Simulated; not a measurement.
```
Ag
1.0
    2.93331     0.00000     0.00000
   -1.46666     2.54032     0.00000
    0.00000     0.00000    19.16956
Ag
8
Direct
  0.00000   0.00000   0.00020
  0.33333   0.66667   0.12533
  0.66667   0.33333   0.25021
  0.00000   0.00000   0.37507
  0.33333   0.66667   0.49993
  0.66667   0.33333   0.62479
  0.00000   0.00000   0.74967
  0.33333   0.66667   0.87480
```

Calculation: PBE (plane waves to 420 eV, PAW). Spin–orbit coupling is left out. Its k-point mesh 27×27×6, Fermi–Dirac width 0.1 eV.

### Question
This stack holds a planar fault. Which, and at what energy?

### Answer
1 × intrinsic fault in 3C of Ag, layers hcccccch; about 20 mJ/m² each.
